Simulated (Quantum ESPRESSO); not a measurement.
**Several settings converged on KMgH3 (Pm-3m, 5 atoms in the cell)**

```yaml
crystal:
  lattice:
    - [3.96816, 0.00000, 0.00000]
    - [0.00000, 3.96816, 0.00000]
    - [0.00000, 0.00000, 3.96816]
  atoms:
    - { symbol: K, position: [0.00000, 0.00000, 0.00000] }
    - { symbol: Mg, position: [0.50000, 0.50000, 0.50000] }
    - { symbol: H, position: [0.50000, 0.00000, 0.50000] }
    - { symbol: H, position: [0.00000, 0.50000, 0.50000] }
    - { symbol: H, position: [0.50000, 0.50000, 0.00000] }
```

Base method: LDA (PZ), GBRV 1.5 ultrasoft (LDA) pseudopotentials (plane waves; Quantum ESPRESSO 7.5).

Base settings: ecutwfc = 40 Ry; ecutrho = 200 Ry; occupations = fixed; potentials = {K: k_lda_v1.4.uspp.F.UPF, Mg: mg_lda_v1.4.uspp.F.UPF, H: h_lda_v1.4.uspp.F.UPF}; K_POINTS = automatic 6 6 6 0 0 0; nbnd = 17; conv_thr = 1e-09 Ry; mixing_beta = 0.4.

**Zone-centre phonons against the mesh**

In this ladder: ph.x.tr2_ph = 1e-14; ph.x.fildyn = dyn.G; ph.x.epsil = true; dynmat.x.fildyn = dyn.G; dynmat.x.asr = crystal.

Frequencies are those of the unrelaxed cell, without the LO-TO term of polar crystals.

Only quantities that move along the ladder and can be compared are tabulated.

```csv
K_POINTS,highest zone-centre frequency (cm⁻¹),lowest optical frequency (cm⁻¹),largest Born charge (mean of the diagonal) (e),mean ε∞
automatic 2 2 2 0 0 0,1182.9,165.0,2.100,4.829
automatic 4 4 4 0 0 0,1198.7,185.1,1.875,3.820
automatic 7 7 7 0 0 0,1199.0,185.0,1.872,3.797
automatic 10 10 10 0 0 0,1199.0,185.2,1.872,3.797
```

Coarsest K_POINTS that holds the highest zone-centre frequency within 10 cm⁻¹ of the last step, with all finer ones: automatic 4 4 4 0 0 0; the step before is off by 16 cm⁻¹.

Coarsest K_POINTS that holds the lowest optical frequency within 10 cm⁻¹ of the last step, with all finer ones: automatic 4 4 4 0 0 0; the step before is off by 20 cm⁻¹.

Coarsest K_POINTS that holds the largest Born charge (mean of the diagonal) within 0.01 e of the last step, with all finer ones: automatic 4 4 4 0 0 0; the step before is off by 0.23 e.

**The force threshold of a relaxation**

On KMgH₃ (P4mm, 5 atoms in the cell): one atom moved by 0.15 angstrom.

In this ladder: calculation = relax; tprnfor = default; tstress = default.

The mesh stays at the base's, so the ladder's end is converged at best in this setting alone.

Only quantities that move along the ladder and can be compared are tabulated.

| forc_conv_thr | free energy less the last step's (meV/atom) | largest force left (eV/Å) | relaxation steps |
|---|---|---|---|
| 0.0078 Ry/bohr | 0.18 | 0.0639 | 7 |
| 0.0019 Ry/bohr | 0.06 | 0.0291 | 9 |
| 0.00078 Ry/bohr | 0.00 | 0.0108 | 13 |
| 3.9e-05 Ry/bohr | 0.00 | 0.0003 | 16 |

Coarsest forc_conv_thr that leaves no force above 0.02 eV/Å: 0.00078 Ry/bohr; the step before leaves 0.0291 eV/Å.

Coarsest forc_conv_thr that holds the free energy within 0.05 meV/atom of the last step, with all finer ones: 0.00078 Ry/bohr; the step before is off by 0.06 meV/atom.

On the base run: the starting cell comes from a database of computed structures (which also holds hypothetical and non-ambient phases and stackings), without a prior relaxation at this level. Its lattice was rescaled by up to half a per cent.
